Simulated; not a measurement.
## A computed series for Ir: response to strain

Consider Ir in the fcc (Cu type) structure (space group Fm-3m, No. 225; a = 3.845 Å; relaxed with 0.1 eV smearing). Axes: x, y, z lie along the cube axes.

Strains are applied to the cell and any free atomic positions relax.

Method: r2SCAN (PAW; 500 eV plane waves; no spin-orbit coupling).

Notes on the quantities. energy relative to the base: free energy F; pressure: mean of the normal stresses, compression positive.

```json
[
 {"case": "base", "energy relative to the base": "0 meV/atom", "shortest interatomic distance": "2.719 Å", "pressure": "0.0 GPa"},
 {"case": "tensor shear ε_xy = +0.29 %", "energy relative to the base": "+0.4 meV/atom", "shortest interatomic distance": "2.711 Å", "pressure": "0.0 GPa"},
 {"case": "tensor shear ε_xy = +0.57 %", "energy relative to the base": "+1.6 meV/atom", "shortest interatomic distance": "2.703 Å", "pressure": "0.1 GPa"},
 {"case": "tensor shear ε_xy = +0.86 %", "energy relative to the base": "+3.6 meV/atom", "shortest interatomic distance": "2.695 Å", "pressure": "0.2 GPa"},
 {"case": "tensor shear ε_xy = +1.14 %", "energy relative to the base": "+6.4 meV/atom", "shortest interatomic distance": "2.688 Å", "pressure": "0.3 GPa"},
 {"case": "tensor shear ε_xy = +1.71 %", "energy relative to the base": "+14 meV/atom", "shortest interatomic distance": "2.672 Å", "pressure": "0.6 GPa"},
 {"case": "tensor shear ε_xy = +1.43 %", "energy relative to the base": "+10 meV/atom", "shortest interatomic distance": "2.680 Å", "pressure": "0.4 GPa"},
 {"case": "tensor shear ε_xy = +2.00 %", "energy relative to the base": "+20 meV/atom", "shortest interatomic distance": "2.664 Å", "pressure": "0.8 GPa"}
]
```




No phonon test of stability was made. All final runs are without spin polarisation.
